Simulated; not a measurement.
Consider the following.

```xyz
2
Lattice="-0.0430 2.8763 2.8237 2.9116 -0.0201 2.8008 2.9361 2.8779 -0.0445" Properties=species:S:1:pos:R:3 pbc="T T T"
Br     0.0000     0.0000     0.0000
Ag     2.9024     2.8671     2.7900
```

No spin polarisation.

The values are results of r2SCAN, no SOC, not measurements. Γ-centred 10×10×10 mesh, Fermi–Dirac width 0.05 eV.

Problem. Predict the gap character, pressure and smallest direct gap.

Solution. 
- Gap character: indirect, R → Γ
- Pressure (mean of the normal stresses, compression positive): 0.28 GPa
- Smallest direct gap: 3.14 eV

The cells carry an imposed strain or load. Whether these cells are dynamically stable was not tested. The cell was made from AgBr in the rock salt structure (space group Fm-3m, No. 225) by this change: strain tensor (xx, yy, zz, yz, xz, xy) = (+1.83, −0.18, −2.00, −0.38, −1.17, −0.32) %.
